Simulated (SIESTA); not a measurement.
# A short convergence ladder for PbTe (I4mm, 2 atoms in the cell)

```yaml
crystal:
  lattice:
    - [0.00000, 3.22031, 3.22031]
    - [3.22031, 0.00000, 3.22031]
    - [3.22031, 3.22031, 0.00000]
  atoms:
    - { symbol: Te, position: [0.50776, 0.50776, 0.49224] }
    - { symbol: Pb, position: [0.00000, 0.00000, 0.00000] }
```

Base method: GGA PBE, numerical atomic orbitals DZP, PseudoDojo PBE standard norm-conserving potentials (rewritten from UPF to PSML) run with SIESTA.

Base settings: XC.functional = GGA; XC.authors = PBE; potentials = PseudoDojo PBE standard; PAO.BasisSize = DZP; PAO.EnergyShift = 0.01 Ry; MeshCutoff = 400 Ry; kgrid.MonkhorstPack = 7 7 7; OccupationFunction = FD; ElectronicTemperature = 0.05 eV; MaxSCFIterations = 150.

**The width of Fermi-Dirac smearing**

The mesh stays at the base's, so the ladder's end is converged at best in this setting alone.

Only quantities that move along the ladder and can be compared are tabulated.

```csv
ElectronicTemperature,free energy less the last step's (meV/atom),pressure (GPa),largest difference of a force vector from the last step's (eV/Å),gap on the mesh (eV)
1 eV,-651.58,6.32,0.063,1.191
0.5 eV,-87.13,3.50,0.027,1.130
0.2 eV,-2.00,3.07,0.002,1.104
0.1 eV,-0.03,3.07,0.000,1.103
0.02 eV,0.00,3.07,0.000,1.103
```

Widest ElectronicTemperature that holds the forces within 0.005 eV/Å of the last step, with all finer ones: 0.2 eV; the step before is off by 0.027 eV/Å.

Widest ElectronicTemperature that holds the gap on the mesh within 0.01 eV of the last step, with all finer ones: 0.2 eV; the step before is off by 0.027 eV.

Widest ElectronicTemperature that holds the free energy within 0.5 meV/atom of the last step, with all finer ones: 0.1 eV; the step before is off by 2.0 meV/atom.

On the base run: the starting cell has typed, rounded lattice constants, without a prior relaxation at this level. Its lattice was rescaled by up to half a per cent. One atom was moved a little off its site on purpose. Spin-orbit coupling is off. Values carry the incompleteness of an atom-centred basis. In the base run, with a pressure of about 3 GPa the cell is away from its equilibrium volume at this level. Another mesh or the band path of this cell gives a smaller gap, so this value is not converged in the mesh.
